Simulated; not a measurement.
**One structure in several materials: (11-20) film, 8 layers, bare**

Calculation: PBE (plane waves to 420 eV, PAW).

Model cells with vacuum, each cut from its own PBE crystal and relaxed in the symmetry of the start; in-plane lattice held, smallest surface cell. Spin was allowed only where a name says so.

Scalar-relativistic, no spin-orbit coupling.

```
material                                   gap (eV)
---------------------------------------  ----------
BN (wurtzite, the less common polytype)        4.03
AlN (wurtzite)                                 3.08
GaN (wurtzite)                           (withheld)
SiC (wurtzite, 2H)                       (withheld)
```

**Question.** Complete the blanks.

**Answer.** 
- GaN (wurtzite), gap (eV): 1.67
- SiC (wurtzite, 2H), gap (eV): 1.69
